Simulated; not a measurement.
System: spinel ZnAl2O4. Method: PBE (PAW).

Run with plane-wave cutoff 520 eV, 8×8×8 k mesh, Fermi–Dirac smearing 0.01 eV, scalar-relativistic PAW data made under PBE.

Shape and atoms are relaxed at each volume.

The direct gap at Γ against volume; x = 100 ln(V/9.746 Å³). One gap is withheld.

| V (Å³/atom) | x | gap (eV) |
|---|---|---|
| 9.356 | -4.08 | ? |
| 9.551 | -2.02 | 4.012 |
| 9.746 | 0.00 | 3.862 |
| 9.940 | 1.97 | 3.717 |
| 10.135 | 3.91 | 3.575 |

### Question
Fit a straight line to the rows shown, give the volume deformation potential and predict the withheld gap.

### Answer
Means of the 4 rows: x̄ = 0.965, ȳ = 3.7915 eV. Σ(x − x̄)(y − ȳ) = -1.4387 and Σ(x − x̄)² = 19.525, so the slope is -0.0737 eV per unit of x, and dE_g/d ln V = -7.4 eV. At x = -4.08: 3.7915 + (-0.0737) × (-4.08 − (0.965)) = 4.163 eV. The run gives 4.165 eV, 0.002 eV above the line.

Note: the bulk modulus comes from volumes at which shape and atoms were relaxed.
